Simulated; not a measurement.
Start of a relaxation of (GaP)9/(GaAs)5 wurtzite (0001) superlattice on GaAs (GaP and GaAs held in this type, which need not be the stable form):

```yaml
crystal:
  lattice:
    - [4.04958, 0.00000, 0.00000]
    - [-2.02479, 3.50704, 0.00000]
    - [0.00000, 0.00000, 44.57575]
  atoms:
    - { symbol: Ga, position: [0.33333, 0.66667, 0.00000] }
    - { symbol: P, position: [0.33333, 0.66667, 0.05228] }
    - { symbol: Ga, position: [0.66667, 0.33333, 0.06952] }
    - { symbol: P, position: [0.66667, 0.33333, 0.12180] }
    - { symbol: Ga, position: [0.33333, 0.66667, 0.13904] }
    - { symbol: P, position: [0.33333, 0.66667, 0.19132] }
    - { symbol: Ga, position: [0.66667, 0.33333, 0.20856] }
    - { symbol: P, position: [0.66667, 0.33333, 0.26084] }
    - { symbol: Ga, position: [0.33333, 0.66667, 0.27808] }
    - { symbol: P, position: [0.33333, 0.66667, 0.33036] }
    - { symbol: Ga, position: [0.66667, 0.33333, 0.34760] }
    - { symbol: P, position: [0.66667, 0.33333, 0.39988] }
    - { symbol: Ga, position: [0.33333, 0.66667, 0.41712] }
    - { symbol: P, position: [0.33333, 0.66667, 0.46940] }
    - { symbol: Ga, position: [0.66667, 0.33333, 0.48664] }
    - { symbol: P, position: [0.66667, 0.33333, 0.53892] }
    - { symbol: Ga, position: [0.33333, 0.66667, 0.55616] }
    - { symbol: P, position: [0.33333, 0.66667, 0.60844] }
    - { symbol: Ga, position: [0.66667, 0.33333, 0.62569] }
    - { symbol: As, position: [0.66667, 0.33333, 0.68198] }
    - { symbol: Ga, position: [0.33333, 0.66667, 0.70055] }
    - { symbol: As, position: [0.33333, 0.66667, 0.75685] }
    - { symbol: Ga, position: [0.66667, 0.33333, 0.77541] }
    - { symbol: As, position: [0.66667, 0.33333, 0.83171] }
    - { symbol: Ga, position: [0.33333, 0.66667, 0.85027] }
    - { symbol: As, position: [0.33333, 0.66667, 0.90657] }
    - { symbol: Ga, position: [0.66667, 0.33333, 0.92514] }
    - { symbol: As, position: [0.66667, 0.33333, 0.98143] }
```

Method: PBE (plane waves to 420 eV, PAW). Spin–orbit coupling is left out. Its k-point mesh 9×9×1, Fermi–Dirac width 0.01 eV.

Held fixed: cell quantities a, b, angles; free forces relaxed under 0.02 eV/Å.

Question: What does it relax into, and how much energy is released?

Answer: The energy falls by 0.177 eV, and the end has space group P3m1, which the start had and the run cannot lower.

```yaml
crystal:
  lattice:
    - [4.04958, 0.00000, 0.00000]
    - [-2.02479, 3.50704, 0.00000]
    - [0.00000, 0.00000, 45.07967]
  atoms:
    - { symbol: Ga, position: [0.33333, 0.66667, 0.99776] }
    - { symbol: P, position: [0.33333, 0.66667, 0.05099] }
    - { symbol: Ga, position: [0.66667, 0.33333, 0.06770] }
    - { symbol: P, position: [0.66667, 0.33333, 0.12101] }
    - { symbol: Ga, position: [0.33333, 0.66667, 0.13770] }
    - { symbol: P, position: [0.33333, 0.66667, 0.19101] }
    - { symbol: Ga, position: [0.66667, 0.33333, 0.20770] }
    - { symbol: P, position: [0.66667, 0.33333, 0.26101] }
    - { symbol: Ga, position: [0.33333, 0.66667, 0.27770] }
    - { symbol: P, position: [0.33333, 0.66667, 0.33100] }
    - { symbol: Ga, position: [0.66667, 0.33333, 0.34769] }
    - { symbol: P, position: [0.66667, 0.33333, 0.40100] }
    - { symbol: Ga, position: [0.33333, 0.66667, 0.41769] }
    - { symbol: P, position: [0.33333, 0.66667, 0.47099] }
    - { symbol: Ga, position: [0.66667, 0.33333, 0.48768] }
    - { symbol: P, position: [0.66667, 0.33333, 0.54098] }
    - { symbol: Ga, position: [0.33333, 0.66667, 0.55768] }
    - { symbol: P, position: [0.33333, 0.66667, 0.61103] }
    - { symbol: Ga, position: [0.66667, 0.33333, 0.62760] }
    - { symbol: As, position: [0.66667, 0.33333, 0.68302] }
    - { symbol: Ga, position: [0.33333, 0.66667, 0.70168] }
    - { symbol: As, position: [0.33333, 0.66667, 0.75700] }
    - { symbol: Ga, position: [0.66667, 0.33333, 0.77567] }
    - { symbol: As, position: [0.66667, 0.33333, 0.83100] }
    - { symbol: Ga, position: [0.33333, 0.66667, 0.84967] }
    - { symbol: As, position: [0.33333, 0.66667, 0.90499] }
    - { symbol: Ga, position: [0.66667, 0.33333, 0.92368] }
    - { symbol: As, position: [0.66667, 0.33333, 0.97896] }
```
